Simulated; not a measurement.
**Response to strain in BeSe**

The parent structure is BeSe in the zinc blende structure (space group F-43m, No. 216; a = 5.178 Å). Axes: x, y, z lie along the cube axes.

Strains are applied to the cell and any free atomic positions relax; under biaxial strain the out-of-plane vector relaxes too.

Computed with PBE (PAW, no spin-orbit coupling).

Notes on the quantities. energy relative to the base: free energy F.

```tsv
biaxial strain, plane normal [111], relaxed out of plane (%)	energy relative to the base (meV/atom)
-2.5	13.1
-2.08	9.0
-1.67	5.8
-1.25	3.2
-0.83	1.4
-0.42	?
0	0.0
```

### Question
Fit ΔE = Aε² + Bε³ (ε in %) to the rows shown and predict the withheld row.

### Answer
Least squares on the printed values gives A = 2.02 and B = -0.031 meV/atom (largest residual 0.0 meV/atom); this predicts 0.4 meV/atom, and the run gives 0.4 meV/atom, in agreement.

No phonon test of stability was made.
